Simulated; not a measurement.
## TiNi under a change: isotropic strain −1.04 %

The parent structure is TiNi in the orthorhombic Cmcm (B33-type) structure, which a monoclinic P2_1/m start relaxed into; it is neither the B2 nor the B19′ phase (4 atoms a cell; not spin-polarised; relaxed with 0.1 eV smearing).

It is then changed as follows: the cell is scaled by 0.9896 in all directions, atoms relaxed at fixed cell.

The values are results of PBEsol, spin-orbit coupling left out, not measurements. Settings: 20×14×12 k-points, 0.1 eV Fermi–Dirac smearing.

| quantity | base | changed | shift |
|---|---|---|---|
| volume per atom | 13.30 Å³ | 12.89 Å³ | -0.41 Å³ |
| energy relative to the base (free energy F) | 0 meV/atom | +7.1 meV/atom | +7.1 meV/atom |
| pressure | 0.0 GPa | 5.7 GPa | +5.7 GPa |
| band gap | zero | zero | – |
| largest internal atomic displacement | – | 0.007 Å | – |

Cost of the whole job for the changed cell (relaxation, final SCF and bands): very roughly 7 core-minutes.

The k-mesh was thinned below the usual density for a cell of low symmetry. Each relaxation kept the symmetry of its starting cell; stability was not tested. Starting moments died away for the base; a magnetic solution may still exist. No spin polarisation for TiNi.
